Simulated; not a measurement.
Worked sum: formation energy of Li2O2 (P6₃/mmc) from the elements

This concerns the formation energy of Li2O2 (P6₃/mmc) from the elements. Reaction: 2 Li (bcc) + O2 (gas) → Li2O2 (P6₃/mmc). Negative: the products are lower in energy. The value is per atom of the solid.

Li2O2 (P6₃/mmc), 8 atoms in the cell. Conventional cell: a = b = 3.160 Å, c = 7.690 Å, α = β = 90.00°, γ = 120.00°.

Setting: static, neutral cells (PAW) whose structures rest at the PBE level. The program runs with its default PAW set. Other levels take these structures, unless marked own geometry. A dispersion term (D3(BJ), or D4 for r2SCAN) was computed beside these levels and is taken off wherever the name lacks it.

Total energies of the cells in eV, at zero smearing width. They compare only within one column; the weights balance every element.

```
cell             atoms  weight  r2SCAN (own geometry)
---------------  -----  ------  ---------------------
Li2O2 (P6₃/mmc)      8      +1            -3096.68809
Li (bcc)             1      −4             -205.13397
O2 (gas)             2      −2            -1131.96621
```

r2SCAN (own geometry): (-3096.68809) − 4 × (-205.13397) − 2 × (-1131.96621) = -12.220 eV; dividing by 8 atoms gives -1.53 eV/atom.

What follows from the r2SCAN (own geometry) value: A formula unit of Li2O2 has 4 atoms, so it forms with -1.5275 × 4 = -6.110 eV, or -589.5 kJ/mol at 96.485 kJ/mol per eV.
